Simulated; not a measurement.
**Short convergence ladders for a (100) slab of AlB2 (cut from a parent of space group no. 191; 9 atoms in the cell)**

```yaml
crystal:
  lattice:
    - [3.00097, 0.00000, 0.00000]
    - [0.00000, 3.25022, 0.00000]
    - [0.00000, 0.00000, 20.93038]
  atoms:
    - { symbol: Al, position: [0.25000, 0.00000, 0.37583] }
    - { symbol: B, position: [0.75000, 0.50000, 0.33444] }
    - { symbol: B, position: [0.75000, 0.50000, 0.41722] }
    - { symbol: Al, position: [0.75000, 0.00000, 0.50000] }
    - { symbol: B, position: [0.25000, 0.50000, 0.45861] }
    - { symbol: B, position: [0.25000, 0.50000, 0.54139] }
    - { symbol: Al, position: [0.25000, 0.00000, 0.62417] }
    - { symbol: B, position: [0.75000, 0.50000, 0.58278] }
    - { symbol: B, position: [0.75000, 0.50000, 0.66556] }
```

Base method: PBEsol, PAW files made with PBE (plane waves).

Base settings: basis.ecutwfc = 420 eV; kpoints.mp_grid.grid = 10 9 1; hamiltonian.xc = pbesol; hamiltonian.pseudopotentials = {kind: paw} (the program's default PAW files); scf.occupations.method = gaussian; scf.occupations.width = 0.1 eV.

The count of work is k-points × plane waves × bands × iterations; it is no time. 

**The vacuum**

The mesh stays at the base's, so the ladder's end is converged at best in this setting alone.

Only quantities that move along the ladder and can be compared are tabulated.

```csv
vacuum between outermost atoms (Å),free energy less the last step's (meV/atom),largest difference of a force vector from the last step's (eV/Å),count of work / last
3.0,-13.34,0.826,0.27
4.0,6.57,0.067,0.26
5.0,1.65,0.020,0.29
6.0,0.34,0.006,0.35
7.0,0.07,0.002,0.34
8.0,0.02,0.001,0.36
10.0,0.00,0.000,0.41
12.0,0.01,0.000,0.46
14.0,0.00,0.000,0.51
17.0,0.00,0.000,0.58
20.0,0.00,0.000,0.65
25.0,0.00,0.001,0.77
30.0,0.00,0.000,1.0
```

Smallest vacuum between outermost atoms (Å) that holds the free energy within 5 meV/atom of the last step, with all finer ones: 5.0, at 0.29 of the last step's count of work; the step before is off by 6.6 meV/atom.

Smallest vacuum between outermost atoms (Å) that holds the forces within 0.005 eV/Å of the last step, with all finer ones: 7.0, at 0.34 of the last step's count of work; the step before is off by 0.006 eV/Å.

**The depth of the slab**

On the (100) slab of AlB2 (cut from a parent of space group no. 191; 3 atoms in the cell), and deeper slabs.

Surface energy = (E_slab − N e_bulk)/2A, with e_bulk from the bulk crystal on its finest mesh (715 k-points); errors per atom of slab and bulk, whose meshes differ, grow with N.

The mesh stays at the base's, so the ladder's end is converged at best in this setting alone.

Only quantities that move along the ladder and can be compared are tabulated.

| atoms | unrelaxed surface energy (J/m²) | count of work / last |
|---|---|---|
| 3 | 4.254 | 0.036 |
| 6 | 4.408 | 0.070 |
| 9 | 4.454 | 0.12 |
| 12 | 4.421 | 0.18 |
| 15 | 4.478 | 0.29 |
| 18 | 4.500 | 0.37 |
| 21 | 4.460 | 0.43 |
| 27 | 4.483 | 0.71 |
| 33 | 4.475 | 1.0 |

Smallest size that holds the unrelaxed surface energy within 0.1 J/m² of the last step, with all finer ones: 6, at 0.070 of the last step's count of work; the step before is off by 0.22 J/m².

On the base run: the starting cell has typed, rounded lattice constants, without a prior relaxation at this level. The slab is cut from that crystal, and its faces are unrelaxed. Its lattice was rescaled by up to half a per cent. Spin polarisation is off, though cut faces can carry moments; the slab shows no gap. In the base run, forces exceed 1 eV/Å.

Keys are those of the program.
